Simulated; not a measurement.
**Point defect Nb_Ga in beta Ga2O3**

The numbers are results of PBE, PAW (plane waves to 420 eV), not measurements. Cell: 120 sites, 1×3×2 repeats of a cell of 20 atoms; final energies on a 2×2×2 shifted mesh. Site at the start: the Ga(2) site. Charged cells carry a point-charge image correction with potential alignment at far atoms. Dielectric constants: PBE linear response of the host. Host gap at this level: 2.01 eV. A cell of this size leaves errors of a few tenths of an eV. PBE underestimates the host's gap, which shifts levels and can delocalise carriers. Spin–orbit coupling is left out. Each state is the lowest found from its start.

Formation energies E_f are given with the Fermi level at the valence-band maximum. Chemical conditions: Ga-rich (Δμ(Ga) = 0.00 eV, Δμ(Nb) = -1.67 eV, bounded by Nb2O5 (C2/c); only phases computed here count, gases as isolated molecules at 0 K); O-rich (Δμ(Ga) = -4.56 eV, Δμ(Nb) = -9.27 eV, bounded by Nb2O5 (C2/c); only phases computed here count, gases as isolated molecules at 0 K). Reference phases: Ga: alpha gallium, Nb: bcc Nb.

Charges with a result: +2, +1, 0, −1. Others weren't obtained, and one of them could lie lower, also by skipping a charge.

| charge | moment (μB) | point group | largest move off a lattice site (Å) | image correction with alignment (eV) | E_f, Ga-rich (eV) | E_f, O-rich (eV) | above the lowest spin state (eV) |
|---|---|---|---|---|---|---|---|
| +2 | not spin-polarised | Cs | 0.15 | 0.82 | -3.25 | -0.21 | 0.00 |
| +1* | 1.0 | Cs | 0.08 | – | – | – | 0.00 |
| 0* | 1.0 | Cs | 0.08 | – | – | – | 0.00 |
| 0* | not spin-polarised | Cs | 0.10 | – | – | – | 0.20 |
| −1† | 1.0 | – | 0.08 | -0.07 | – | – | 0.00 |
| −1† | 1.0 | – | 0.08 | -0.07 | – | – | 0.00 |

* At this level electrons occupy the conduction band at charges +1 and 0, so this cell gives these charges no level. That doesn't show that every added electron is delocalised: at charge 0, the moment of 1.0 μB and the 0.20 eV gained by spin polarisation suggest that one electron stays on Nb.

† Not settled in this cell, so no level is given: charge −1: level within 0.1 eV of a band edge or past it.

Point groups are those of the whole cell at tolerances of 0.03 and 0.1 Å ("near" where only the looser one holds); none is given for unsettled states.

Starting moments that weren't kept: charge 0 began with 2 μB and ended with 1.0; charge −1 began with 3 μB and ended with 1.0.

No other site or start that was run ended lower by more than 0.1 eV.

Flagged in the runs: a doubtful potential alignment, a host whose relaxation on this sampling wasn't shown to rest, a strain field that reaches the edge of the cell.
